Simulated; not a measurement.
Take Ag in the fcc (Cu type) structure (space group Fm-3m, No. 225; a = 4.148 Å; relaxed with 0.1 eV smearing) as the base. Axes: x, y, z lie along the cube axes.

The values are results of Kohn–Sham DFT with the PBE functional, run with PAW and 420 eV plane waves, without spin-orbit coupling, not measurements.

For the base:

| Quantity | Result |
|---|---|
| Pressure | 0.0 GPa |
| Shortest interatomic distance | 2.933 Å |

It is then changed as follows: a pure shear with ε_xy = ε_yx = 0.0143; the atoms relax in the strained cell.

Task: What does the calculation give for the energy relative to the base, pressure and shortest interatomic distance after the change?

Result: The energy increases by 1.8 meV/atom; the pressure (mean of the normal stresses, compression positive) stays essentially unchanged (0.0 GPa against 0.1 GPa); the shortest interatomic distance falls by 0.042 Å, from 2.933 Å to 2.891 Å.

Stability against distortions was not tested.
